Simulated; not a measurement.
**Be2C, response to strain**

The parent structure is Be₂C (space group Fm-3m, No. 225; a = 4.311 Å). Axes: x, y, z lie along the cube axes.

Strains are applied to the cell and any free atomic positions relax.

Level of theory: PBEsol (PAW; 420 eV plane waves; scalar-relativistic without spin-orbit coupling).

Candidates:
(a) tensor shear ε_xy = +0.86 %
(b) tensor shear ε_xy = +1.71 %
(c) tensor shear ε_xy = +0.29 %
(d) tensor shear ε_xy = +1.14 %
(e) tensor shear ε_xy = +2.00 %

Notes on the quantities. energy relative to the base: free energy F.

**Question.** Order them by energy relative to the base, highest first.

**Answer.** (e) tensor shear ε_xy = +2.00 % (+7.1 meV/atom), (b) tensor shear ε_xy = +1.71 % (+5.2 meV/atom), (d) tensor shear ε_xy = +1.14 % (+2.3 meV/atom), (a) tensor shear ε_xy = +0.86 % (+1.3 meV/atom), (c) tensor shear ε_xy = +0.29 % (+0.1 meV/atom)

Whether these cells are dynamically stable was not tested.
